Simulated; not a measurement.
Band-edge transport in semiconductors and insulators: WO3 (Pm-3m) under several functionals (unnamed code with spin-orbit coupling). The PBE cell:

```xyz
4
Lattice="3.8261 0.0000 0.0000 0.0000 3.8261 0.0000 0.0000 0.0000 3.8261" Properties=species:S:1:pos:R:3 pbc="T T T"
W      0.0000     0.0000     0.0000
O      0.0000     0.0000     1.9131
O      1.9131     0.0000     0.0000
O      0.0000     1.9131     0.0000
```

```
Functional  cell relaxed with  volume (Å³/atom)  band gap  electron conductivity mass  hole conductivity mass  Seebeck coefficient, n-type 1e19 cm⁻³
----------  -----------------  ----------------  --------  --------------------------  ----------------------  -------------------------------------
PBE                       PBE             14.00   0.44 eV                     0.28 mₑ                  2.1 mₑ                              -222 μV/K
PBEsol                 PBEsol             13.71   0.40 eV                     0.26 mₑ                 1.98 mₑ                              -218 μV/K
r2SCAN                 r2SCAN             13.68       ___                         ___                     ___                                    ___
```

Given the cheaper levels, estimate the r2SCAN row.


- r2SCAN, band gap: 0.75 eV
- r2SCAN, electron conductivity mass: 0.30 mₑ
- r2SCAN, hole conductivity mass: 1.94 mₑ
- r2SCAN, Seebeck coefficient, n-type 1e19 cm⁻³: -228 μV/K

For the band gap, PBE gives 0.44 eV and r2SCAN 0.75 eV: PBE lies 41 % below.

The PBE and r2SCAN rows stand on cells whose volumes differ by 2.4 %, so the difference holds the effect of the cell as well as that of the functional.

Masses are for dilute carriers at 300 K, harmonic means over directions unless an axis is named. Seebeck coefficients are for the stated density at 300 K, with one relaxation time for all states and whether or not that doping can be reached.

WO3 (Pm-3m) is not the form stable at room temperature and pressure; it is a metastable, high-pressure, high- or low-temperature or hypothetical form.
